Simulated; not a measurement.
Input and output of a self-consistent single point for InAs (Fm-3m, 2 atoms in the cell) (unnamed code).

Method of the run: PBE (plane waves, PAW; the unnamed code).

The change in words: lattice scaled by 0.985; basis.ecutwfc: 420 eV → 250 eV. Reference geometry:
```
CELL_PARAMETERS angstrom
      0.00000     2.72896     2.72896
      2.72896     0.00000     2.72896
      2.72896     2.72896     0.00000
ATOMIC_POSITIONS crystal
  As 0.00000 0.00000 0.00000
  In 0.50000 0.50000 0.50000
```

Reference input (self-consistent single point, DFT, PBE, plane waves, default PAW files): basis.ecutwfc = 420 eV; kpoints.mp_grid.grid = 5 5 5; hamiltonian.xc = pbe; hamiltonian.pseudopotentials = {kind: paw} (the program's default PAW files); scf.occupations.method = cold; scf.occupations.width = 0.1 eV. This run's input differs from it in these lines:

Unnamed-code input:
```diff
@@ -2,5 +2,5 @@
   lattice:
-    - [0.000000, 2.728961, 2.728961]
-    - [2.728961, 0.000000, 2.728961]
-    - [2.728961, 2.728961, 0.000000]
+    - [0.000000, 2.688027, 2.688027]
+    - [2.688027, 0.000000, 2.688027]
+    - [2.688027, 2.688027, 0.000000]
   atoms:
@@ -9,3 +9,3 @@
 basis:
-  ecutwfc: 420.0 eV
+  ecutwfc: 250.0 eV
 kpoints:
```

Log, with long lists cut:

```
SCF iter   1: F=—  HF=-10452.035387 eV  |F-HF|=—  |Δ(HF+E_count)|=         —  Δρ=1.76e-2  dr2=4.53e-2  ethr=1.77e-3  ⟨swp⟩=4.3  Hψ=743  notcnv=0
all-band conjugate gradients solve this SCF's bands
preconditioner: auto → none
SCF iter   2: F=—  HF=-10451.943088 eV  |F-HF|=—  |Δ(HF+E_count)|=   9.23e-2  S|Δr|=    0.00e0  Δρ=5.93e-3  dr2=5.74e-3  ethr=1.62e-4  ⟨swp⟩=2.0  Hψ=440  notcnv=0
SCF iter   3: F=—  HF=-10451.939714 eV  |F-HF|=—  |Δ(HF+E_count)|=   3.37e-3  S|Δr|=    0.00e0  Δρ=2.02e-3  dr2=5.81e-4  ethr=2.05e-5  ⟨swp⟩=2.2  Hψ=252  notcnv=0
SCF iter   4: F=—  HF=-10451.939612 eV  |F-HF|=—  |Δ(HF+E_count)|=   1.01e-4  S|Δr|=    0.00e0  Δρ=2.29e-4  dr2=1.45e-5  ethr=2.07e-6  ⟨swp⟩=2.8  Hψ=296  notcnv=0
SCF iter   5: F=—  HF=-10451.939595 eV  |F-HF|=—  |Δ(HF+E_count)|=   1.69e-5  S|Δr|=    0.00e0  Δρ=1.01e-4  dr2=3.50e-6  ethr=5.17e-8  ⟨swp⟩=2.4  Hψ=304  notcnv=0
SCF iter   6: F=-10451.939594 eV  HF=-10451.939594 eV  |F-HF|=2.03e-8  |Δ(HF+E_count)|=   8.96e-7  S|Δr|=    0.00e0  Δρ=1.51e-5  dr2=9.12e-8  ethr=3.57e-10  ⟨swp⟩=3.1  Hψ=713  notcnv=0
SCF 1 converged in 6 iterations: F = -10451.939594 eV  dr2 = 9.12e-8
Stability not checked (fill_not_monotonic)
Free energy (F): -10451.939594 eV
Internal energy: -10451.936107 eV  (E = F + TS)
E sigma→0 (E₀):  -10451.938432 eV
Entropy (-TS):   -0.003487 eV (-1.744 meV/atom)
Fermi energy:    13.361324 eV
--- Forces (eV/Å), atoms counted from 1 ---
  atom   1  As    -0.00000000     0.00000000    -0.00000000
  atom   2  In     0.00000000     0.00000000     0.00000000
--- Stress (GPa, compression-positive) ---
       19.661126      -0.000000       0.000000
        0.000000      19.661126       0.000000
        0.000000       0.000000      19.661126
  P = ⅓ Tr σ = 19.6611 GPa (196.611 kbar)
  The stress holds the Pulay correction. Without it, at fixed plane waves, as pw.x and ABINIT print it: P = -30.0237 GPa
```

The run converged in 6 iterations. Against the reference run the free energy goes up by 920 meV/atom and the pressure goes from 14.04 to 19.66 GPa.

The starting cell was generated: these elements placed on a structure prototype, without a prior relaxation; it need not be a known phase or ordering of this composition. For this run, on top of that: lattice scaled by 0.985. The unnamed code's pressure includes its estimate of the finite-basis (Pulay) stress. Without the estimate this run gives -30.02 GPa. The cutoff lies below the one recommended for these files, and most of the rise in free energy is basis-set error from the lower cutoff, not the cost of compression. The run gives no clean gap (levels at the Fermi energy touch, overlap or are partly filled at this smearing), which alone does not show that the compound is a metal.
